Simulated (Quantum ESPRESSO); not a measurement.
# A short convergence ladder for ZnO (P6_3mc, 4 atoms in the cell)

```
CELL_PARAMETERS angstrom
      3.25975     0.00000     0.00000
     -1.62987     2.82303     0.00000
      0.00000     0.00000     5.22563
ATOMIC_POSITIONS crystal
  Zn 0.66667 0.33333 0.50000
  Zn 0.33333 0.66667 0.00000
  O  0.66667 0.33333 0.88200
  O  0.33333 0.66667 0.38200
```

Base method: PBE, PSlibrary PAW (PBE) pseudopotentials (plane waves; Quantum ESPRESSO).

Base settings: ecutwfc = 55 Ry; ecutrho = 330 Ry; occupations = smearing; smearing = fermi-dirac; degauss = 0.00147 Ry; potentials = {Zn: Zn.pbe-dn-kjpaw_psl.1.0.0.UPF, O: O.pbe-n-kjpaw_psl.0.1.UPF}; K_POINTS = automatic 4 4 2 0 0 0; conv_thr = 1e-10 Ry; mixing_beta = 0.5.

**Zone-centre phonons against the cutoff**

In this ladder: occupations = fixed; smearing = default; degauss = default; nbnd = 26; ph.x.tr2_ph = 1e-14; ph.x.fildyn = dyn.G; ph.x.epsil = true; dynmat.x.fildyn = dyn.G; dynmat.x.asr = simple. Moved along: ecutrho.

The mesh stays at the base's, so the ladder's end is converged at best in this setting alone. On this coarse Γ-centred mesh, ε∞ comes out several times too high and the Born charges are too large as well: read these two columns only for how they move with the cutoff on this mesh, not as values for ZnO.

Frequencies are those of the unrelaxed cell, without the LO-TO term of polar crystals.

Only quantities that move along the ladder and can be compared are tabulated; the gap is left out on so coarse a mesh.

```tsv
ecutwfc	highest zone-centre frequency (cm⁻¹)	lowest optical frequency (cm⁻¹)	largest Born charge (mean of the diagonal) (e)	mean ε∞
28 Ry	444.2	73.9	3.354	21.937
38 Ry	520.9	88.2	2.701	17.327
55 Ry	521.2	87.8	2.649	16.614
66 Ry	521.0	87.8	2.653	16.509
```

Coarsest ecutwfc that holds the highest zone-centre frequency within 1 cm⁻¹ of the last step, with all finer ones: 38 Ry; the step before is off by 77 cm⁻¹.

Coarsest ecutwfc that holds the largest Born charge (mean of the diagonal) within 0.02 e of the last step, with all finer ones: 55 Ry; the step before is off by 0.049 e.

Coarsest ecutwfc that holds the mean ε∞ within 0.5 of the last step, with all finer ones: 55 Ry; the step before is off by 0.82.

On the base run: the starting cell has typed, rounded lattice constants, without a prior relaxation at this level. Its lattice was rescaled by up to half a per cent.
